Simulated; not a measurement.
Start of a relaxation of (BeTe)2/(ZnSe)4 zinc blende (111) superlattice on GaAs:

```xyz
12
Lattice="4.0631 0.0000 0.0000 -2.0315 3.5187 0.0000 0.0000 0.0000 19.6833" Properties=species:S:1:pos:R:3 pbc="T T T"
Be     0.0000     0.0000     0.0000
Te     0.0000     0.0000     2.4212
Be     0.0000     2.3458     3.2283
Te     0.0000     2.3458     5.6494
Zn     2.0315     1.1729     6.4663
Se     2.0315     1.1729     8.9463
Zn     0.0000     0.0000     9.7730
Se     0.0000     0.0000    12.2530
Zn     0.0000     2.3458    13.0797
Se     0.0000     2.3458    15.5597
Zn     2.0315     1.1729    16.3864
Se     2.0315     1.1729    18.8664
```

Computed with PBE (plane waves to 420 eV, PAW). Spin–orbit coupling is left out. Its k-point mesh 9×9×2, Fermi–Dirac width 0.01 eV.

Held fixed: cell quantities a, b, angles; free forces relaxed under 0.02 eV/Å.

Problem. What does it relax into, and how much energy is released?

Solution. The energy falls by 0.230 eV, and the end has space group P3m1, which the start had and the run cannot lower.

```xyz
12
Lattice="4.0631 0.0000 0.0000 -2.0315 3.5187 0.0000 0.0000 0.0000 19.7802" Properties=species:S:1:pos:R:3 pbc="T T T"
Be     0.0000     0.0000    -0.1497
Te     0.0000     0.0000     2.3034
Be     0.0000     2.3458     3.0960
Te     0.0000     2.3458     5.5369
Zn     2.0315     1.1729     6.6161
Se     2.0315     1.1729     9.0755
Zn     0.0000     0.0000     9.9024
Se     0.0000     0.0000    12.3813
Zn     0.0000     2.3458    13.2093
Se     0.0000     2.3458    15.6875
Zn     2.0315     1.1729    16.5188
Se     2.0315     1.1729    19.0070
```
